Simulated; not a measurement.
Starting structure for a constructed model of the (111) surface of fcc Cu, (√3x√3)R30° layer of Sn, one a cell, in the other hollow (bottom of the slab: a bare face, its two planes held).

```
CELL_PARAMETERS angstrom
      3.85020     2.22291     0.00000
     -3.85020     2.22291     0.00000
      0.00000     0.00000    29.00000
ATOMIC_POSITIONS crystal
  Cu 0.00000 0.66667 0.27776
  Cu 0.33333 0.33333 0.27776
  Cu 0.66667 0.00000 0.27776
  Cu 0.00000 0.33333 0.35003
  Cu 0.33333 0.00000 0.35003
  Cu 0.66667 0.66667 0.35003
  Cu 0.00000 0.00000 0.42230
  Cu 0.33333 0.66667 0.42230
  Cu 0.66667 0.33333 0.42230
  Cu 0.00000 0.66667 0.49457
  Cu 0.33333 0.33333 0.49457
  Cu 0.66667 0.00000 0.49457
  Cu 0.00000 0.33333 0.56683
  Cu 0.33333 0.00000 0.56683
  Cu 0.66667 0.66667 0.56683
  Cu 0.00000 0.00000 0.63910
  Cu 0.33333 0.66667 0.63910
  Cu 0.66667 0.33333 0.63910
  Sn 0.00000 0.33333 0.72224
```

These are PBE (plane waves to 420 eV, PAW) values and carry that method's errors.

Set-up: 19 atoms, 12.9 Å thick at the start; mesh 10x10x1; 0.1 eV smearing; dipole correction on; 6 atoms held, the rest relaxed; symmetry of the start imposed; no spin, no spin-orbit, no U. Held atoms (counted from 1): 1, 2, 3, 4, 5, 6.

**Question.** Which atoms move most when this structure relaxes, how far, and what energy is gained?

**Answer.** the energy falls by 0.12 eV. In PBE it is, or lies within 0.01 eV a 1x1 cell of, the lowest of the 2 structures of its composition computed so far; larger cells were not tried. Moves over a fifth of the largest (Å, atoms counted from 1):

```json
[
 {"atom": "Sn19", "Δx": "0.00", "Δy": "0.00", "Δz": "-0.23"}
]
```

Path of the relaxation:

```tsv
step	E − E_final (eV)	largest force component (eV/Å)
1	0.125	0.973
2	0.011	0.210
4	0.001	0.044
5	0.000	0.010
```
